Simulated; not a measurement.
Start from TlBiS2 (space group R-3m, No. 166).

```xyz
4
Lattice="2.0786 1.2001 7.4447 -2.0786 1.2001 7.4447 0.0000 -2.4002 7.4447" Properties=species:S:1:pos:R:3 pbc="T T T"
Tl     0.0000     0.0000    11.1671
Bi     0.0000     0.0000     0.0000
S      0.0000     0.0000     5.8776
S      0.0000     0.0000    16.4566
```

Cartesian axes are those of the cell as printed.

Calculations: PBE (PAW; 420 eV plane waves; without spin-orbit coupling).

The change: every lattice vector is shortened by 2.40 %; the atoms relax in the strained cell.

Task: Predict the stress tensor and what it implies for the stiffness.

Result: Stress of the strained cell less that of the base (GPa, compression positive):
```
   3.62    0.00    0.00
   0.00    3.62    0.00
   0.00    0.00    3.29
```

Then B = −ΔP/(ΔV/V₀) with ΔV/V₀ = -0.0703 gives secant stiffness values (nonlinear terms included at this strain): B (at held cell shape, above the free-shape value) ≈ 50 GPa.

As a check, the harmonic strain energy −½ V₀ Δσ:ε is 22 meV/atom; the computed energy rise is 20 meV/atom.

No phonon test of stability was made.
